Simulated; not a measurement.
A structure of MoTe2 on MoTe2 (MoTe2 trigonal-prismatic (1H); facing atoms over hollows or bridges) off equilibrium:

```yaml
crystal:
  lattice:
    - [3.50361, 0.00000, 0.00000]
    - [-1.75181, 3.03422, 0.00000]
    - [0.00000, 0.00000, 28.54000]
  atoms:
    - { symbol: Te, position: [0.66667, 0.33333, 0.31535] }
    - { symbol: Mo, position: [0.33333, 0.66667, 0.37877] }
    - { symbol: Te, position: [0.66667, 0.33333, 0.44219] }
    - { symbol: Te, position: [0.66667, 0.83333, 0.55781] }
    - { symbol: Mo, position: [0.00000, 0.50000, 0.62123] }
    - { symbol: Te, position: [0.66667, 0.83333, 0.68465] }
```

Computed with PBE+D3(BJ) (plane waves to 420 eV, PAW). No spin–orbit coupling; the runs are not spin-polarised. Its k-point mesh 9×9×1, Fermi–Dirac width 0.01 eV. A dipole correction is on.

Problem. What forces act on the atoms (eV/Å, in the order given)?

Solution. 
```csv
atom,Fx,Fy,Fz
Te1,-0.009,-0.005,-0.084
Mo2,0.032,0.019,0.005
Te3,0.021,0.012,0.004
Te4,-0.021,-0.012,-0.004
Mo5,-0.032,-0.019,-0.005
Te6,0.009,0.005,0.083
```
